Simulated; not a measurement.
A geometry from early in the relaxation of F on the 1x1 (111) surface of fcc Cu, one in a 3x3 cell, started at the site 'hollow Cu-Cu-Cu over Cu at depth 2.1 Å'.

```yaml
crystal:
  lattice:
    - [7.70039, 0.00000, 0.00000]
    - [-3.85020, 6.66874, 0.00000]
    - [0.00000, 0.00000, 25.50000]
  atoms:
    - { symbol: Cu, position: [0.11111, 0.22222, 0.37817] }
    - { symbol: Cu, position: [0.11111, 0.55556, 0.37817] }
    - { symbol: Cu, position: [0.11111, 0.88889, 0.37817] }
    - { symbol: Cu, position: [0.44444, 0.22222, 0.37817] }
    - { symbol: Cu, position: [0.44444, 0.55556, 0.37817] }
    - { symbol: Cu, position: [0.44444, 0.88889, 0.37817] }
    - { symbol: Cu, position: [0.77778, 0.22222, 0.37817] }
    - { symbol: Cu, position: [0.77778, 0.55556, 0.37817] }
    - { symbol: Cu, position: [0.77778, 0.88889, 0.37817] }
    - { symbol: Cu, position: [0.22222, 0.11111, 0.45940] }
    - { symbol: Cu, position: [0.22222, 0.44444, 0.45940] }
    - { symbol: Cu, position: [0.22222, 0.77778, 0.45940] }
    - { symbol: Cu, position: [0.55556, 0.11111, 0.45940] }
    - { symbol: Cu, position: [0.55556, 0.44444, 0.45940] }
    - { symbol: Cu, position: [0.55556, 0.77778, 0.45940] }
    - { symbol: Cu, position: [0.88889, 0.11111, 0.45940] }
    - { symbol: Cu, position: [0.88889, 0.44444, 0.45940] }
    - { symbol: Cu, position: [0.88889, 0.77778, 0.45940] }
    - { symbol: Cu, position: [0.00000, 0.00000, 0.54081] }
    - { symbol: Cu, position: [0.00029, 0.33307, 0.54074] }
    - { symbol: Cu, position: [0.00029, 0.66723, 0.54074] }
    - { symbol: Cu, position: [0.33277, 0.99970, 0.54074] }
    - { symbol: Cu, position: [0.33277, 0.33307, 0.54074] }
    - { symbol: Cu, position: [0.33333, 0.66667, 0.54046] }
    - { symbol: Cu, position: [0.66693, 0.99970, 0.54074] }
    - { symbol: Cu, position: [0.66667, 0.33333, 0.54026] }
    - { symbol: Cu, position: [0.66693, 0.66723, 0.54074] }
    - { symbol: Cu, position: [0.11240, 0.22480, 0.62259] }
    - { symbol: Cu, position: [0.11132, 0.55566, 0.62169] }
    - { symbol: Cu, position: [0.11240, 0.88760, 0.62259] }
    - { symbol: Cu, position: [0.44635, 0.22318, 0.62141] }
    - { symbol: Cu, position: [0.44434, 0.55566, 0.62169] }
    - { symbol: Cu, position: [0.44434, 0.88868, 0.62169] }
    - { symbol: Cu, position: [0.77683, 0.22318, 0.62141] }
    - { symbol: Cu, position: [0.77683, 0.55365, 0.62141] }
    - { symbol: Cu, position: [0.77520, 0.88760, 0.62259] }
    - { symbol: F, position: [0.00000, 0.00000, 0.67393] }
```

Model: 37-atom slab, 6.2 Å thick at the start under the adsorbate (thin: gaps and levels are the slab's own), 4x4x1 mesh, Fermi-Dirac 0.1 eV, dipole correction, one frame; start symmetry kept, larger cells not searched; no spin, no spin-orbit, no U, no dispersion correction.

Problem. Which of the free atoms feel forces over three tenths of the largest in PBE, and what are they? Held atoms (counted from 1): 1, 2, 3, 4, 5, 6, 7, 8, 9, 10, 11, 12, 13, 14, 15, 16, 17, 18.

Solution. 

| atom | Fx (eV/Å) | Fy | Fz |
|---|---|---|---|
| F37 | 0.00 | 0.00 | 1.51 |
| Cu28 | 0.00 | 0.79 | -0.40 |
| Cu30 | 0.68 | -0.39 | -0.40 |
| Cu36 | -0.68 | -0.39 | -0.40 |
